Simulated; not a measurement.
## Report: rocksalt MgO (Fm-3m), uniaxial stress along [111]

Cell and atoms are relaxed with PBEsol to each stress (compression positive); bands and masses by PBEsol, rigid bands (plane waves, PAW, scalar-relativistic). Strains are changes of length against the unloaded cell.

```cif
data_MgO
_chemical_formula_sum 'Mg1 O1'
_space_group_name_H-M_alt 'P 1'
_space_group_IT_number 1
_cell_length_a 2.97979
_cell_length_b 2.97979
_cell_length_c 2.97979
_cell_angle_alpha 60.000
_cell_angle_beta 60.000
_cell_angle_gamma 60.000
loop_
_space_group_symop_operation_xyz
  'x, y, z'
loop_
_atom_site_label
_atom_site_type_symbol
_atom_site_fract_x
_atom_site_fract_y
_atom_site_fract_z
_atom_site_occupancy
Mg1 Mg 0.00000 0.00000 0.00000 1
O1 O 0.50000 0.50000 0.50000 1
```

```json
[
 {"stress (GPa)": "-2.00", "strain [111] (%)": "0.60", "strain [1−10] (%)": "-0.08", "gap (eV)": "4.561", "mean mₑ*": "0.35"},
 {"stress (GPa)": "-1.00", "strain [111] (%)": "0.30", "strain [1−10] (%)": "-0.04", "gap (eV)": "4.592", "mean mₑ*": "0.35"},
 {"stress (GPa)": "0", "strain [111] (%)": "0", "strain [1−10] (%)": "0", "gap (eV)": "4.620", "mean mₑ*": "0.35"},
 {"stress (GPa)": "1.00", "strain [111] (%)": "-0.30", "strain [1−10] (%)": "0.05", "gap (eV)": "4.625", "mean mₑ*": "0.35"},
 {"stress (GPa)": "2.00", "strain [111] (%)": "-0.60", "strain [1−10] (%)": "0.09", "gap (eV)": "4.627", "mean mₑ*": "0.35"}
]
```

[111] is the direction of the load; [11−2] strains as [1−10]. Masses are conductivity masses at 300 K in electron masses, harmonic means over x, y and z.

**Question.** From the two loads next to zero, find the Young modulus and the ratio of transverse to axial strain.

**Answer.** Between -1.00 and 1.00 GPa the strain along [111] changes by -0.60 % and that along [1−10] by 0.09 %. The modulus is 2.00/0.0060 = 330 GPa and the ratio of the strains 0.15 (PBEsol, atoms relaxed).

**Question.** How fast does the gap move on either side of zero load?

**Answer.** Under tension, (4.561 − 4.620) eV over -2.00 GPa = 30 meV/GPa, or about -9.8 eV per unit strain; under compression, (4.627 − 4.620) eV over 2.00 GPa = 3 meV/GPa, or about -1.2 eV per unit strain. The two slopes part by 27 meV/GPa; gaps are resolved to about 0.01 eV, which allows 10 meV/GPa, so they differ.

Masses are those of dilute carriers in rigid bands with one relaxation time, without polarons. Third decimals of gaps are kept for the arithmetic. Spin-orbit coupling is left out. Every relaxation keeps the rocksalt phase (space group R-3m under this load), so a transition, a distortion that breaks the symmetry or fracture can't show.
